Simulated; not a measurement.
The starting structures come from a database of crystals and need not be the phases stable at ambient conditions.

Data:

```
BeTe
1.0
    3.99664     0.00000     0.00000
   -1.99832     3.46119     0.00000
    0.00000     0.00000     6.58677
Be Te
2 2
Direct
  0.66667   0.33333   0.50043
  0.33333   0.66667   0.00043
  0.66667   0.33333   0.87457
  0.33333   0.66667   0.37457
```

Space group of this cell: P6_3mc, wurtzite. The cell is taken as given.

These are r2SCAN (plane waves, PAW) values and carry that method's errors.

The current runs along the normal of the first two printed vectors; no spin-orbit coupling. Scaled by the factor s: all lengths (ions clamped). Meshes 12×12×6 and 12×12 across the current in all rows.

| s | mean pressure (GPa) | band gap (eV) |
|---|---|---|
| 0.98 | 3.6 | ? |
| 1.00 | -0.4 | 2.58 |
| 1.02 | -3.4 | 2.68 |

### Question
Take the slope of the band gap against ln s from the two given rows, extrapolate to s = 0.98, and say what the run there gives.

### Answer
Slope = (2.68 − 2.58) / ln 1.02 = 5.05 eV. The line gives 2.58 + (5.05) × ln 0.98 = 2.48 eV. The run gives 2.47 eV, close to the line. Gaps rounded to 0.01 eV are too coarse to tell how far the dependence bends.
